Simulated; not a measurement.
## Mg2Si with two functionals, pressure 4.5 GPa

Base system: Mg2Si (space group Fm-3m, No. 225; a = 6.3648 Å).

(Cell as relaxed with PBE.)

Levels (PAW): PBE (420 eV, no spin-orbit coupling); r2SCAN (500 eV, no spin-orbit coupling).

Each level relaxes its own structure.

```csv
base,PBE,r2SCAN
volume per atom,21.49 Å³,21.22 Å³
lattice parameter a,636.5 pm,633.8 pm
band gap,0.22 eV,0.45 eV
```

One thing is altered: cell and atoms relaxed at a pressure of 4.5 GPa.

```csv
quantity,PBE,r2SCAN
band gap,0.13 eV,[?]
"hole mass (degenerate bands, along [100])","0.17, 0.35, 0.35 mₑ (at Γ)",[?]
volume per atom,19.99 Å³,[?]
electron mass,"0.58 mₑ along k, 0.18 mₑ across (at X)",[?]
smallest direct gap,2.15 eV,[?]
```

Q: What does r2SCAN give?

A: 
- band gap, r2SCAN: 0.37 eV
- hole mass (degenerate bands, along [100]), r2SCAN: 0.19, 0.34, 0.34 mₑ (at Γ)
- volume per atom, r2SCAN: 19.83 Å³
- electron mass, r2SCAN: 0.57 mₑ along k, 0.19 mₑ across (at X)
- smallest direct gap, r2SCAN: 2.49 eV

PBE's band gap lies 0.24 eV below r2SCAN's; PBE's volume per atom lies 0.165 Å³ above r2SCAN's (0.8 %); PBE's smallest direct gap lies 0.34 eV below r2SCAN's. Neither level is exact; r2SCAN is the comparison here, not a measurement.

Load acts through the strain it causes; cell and atoms are relaxed under it. Effective masses come from finite differences of ±0.01 Å⁻¹. Along k means along the line from Γ to the band edge. Whether these cells are dynamically stable was not tested. The zero or small gap of Mg2Si can change with the level of theory.
